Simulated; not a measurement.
The reference is SrIF (space group P4/nmm, No. 129; a = 4.200 Å, c = 8.917 Å; a cell from a computed database, its experimental status unchecked; layered, stacked along the Cartesian z axis).

The change: cell and atoms relaxed at a pressure of 0.3 GPa.

Levels (PAW): PBEsol (420 eV, no spin-orbit coupling); r2SCAN (500 eV, spin-orbit coupling left out).

The geometry is relaxed with PBEsol.

- PBEsol pressure = 0.30 GPa
- PBEsol lowest conduction level above the VBM at special points = Γ 4.29 eV; Z 4.50 eV; M 4.77 eV; A 5.13 eV
- PBEsol width of the top valence band = 0.82 eV

With r2SCAN at the same geometry, the pressure grows by 1.64 GPa, from 0.30 GPa to 1.94 GPa; the lowest conduction level above the VBM at special points goes from Γ 4.29 eV; Z 4.50 eV; M 4.77 eV; A 5.13 eV to Γ 4.93 eV; Z 5.16 eV; M 5.40 eV; A 5.81 eV; the width of the top valence band stays essentially unchanged (0.82 eV against 0.81 eV).

Single points use the geometry relaxed with PBEsol. Their cutoffs differ, which shifts pressures a little. With I present, leaving out spin-orbit coupling can change the band edges. The levels and masses belong to the bands next to the band gap. Load acts through the strain it causes; cell and atoms are relaxed under it. Whether these cells are dynamically stable was not tested. No dispersion term is included in the PBEsol runs.
